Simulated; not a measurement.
The parent structure is KCl in the rock salt structure (space group Fm-3m, No. 225).

```
CELL_PARAMETERS angstrom
      0.00000     3.19058     3.19058
      3.19058     0.00000     3.19058
      3.19058     3.19058     0.00000
ATOMIC_POSITIONS crystal
  Cl 0.00000 0.00000 0.00000
  K  0.50000 0.50000 0.50000
```

Cartesian axes are those of the cell as printed.

All numbers come from an electronic-structure code, PBE, PAW, cutoff 420 eV, no spin-orbit coupling.

The change: uniaxial strain ε_zz = +0.99 %, all other strain components held at zero; the atoms relax in the strained cell.

Predict the stress tensor and what it implies for the stiffness.

Stress of the strained cell less that of the base (GPa, compression positive):
```
  -0.06    0.00    0.00
   0.00   -0.06    0.00
   0.00    0.00   -0.33
```

Then −Δσ_ii/ε with ε = 0.0099 gives relaxed-ion elastic constants: C33 ≈ 34 GPa.

Whether these cells are dynamically stable was not tested.
